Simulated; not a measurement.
Take Na$_{2}$S in the anti-fluorite structure (space group Fm-3m, No. 225; a = 6.501 Å) as the base. Axes: x, y, z lie along the cube axes.

Level of theory: DFT with PBEsol, PAW potentials and a 420 eV plane-wave cutoff, no spin-orbit coupling.

Before the change:

* **Band gap**: 2.43 eV

Now apply this change: a pure shear with ε_xy = ε_yx = 0.0143; the atoms relax in the strained cell.

**Question.** What does the calculation give for the band gap after the change?

**Answer.** The band gap drops by 0.043 eV to 2.38 eV.

**Question.** Estimate the effect on the largest internal atomic displacement.

**Answer.** The largest internal atomic displacement amounts to 0.013 Å.

Whether these cells are dynamically stable was not tested.
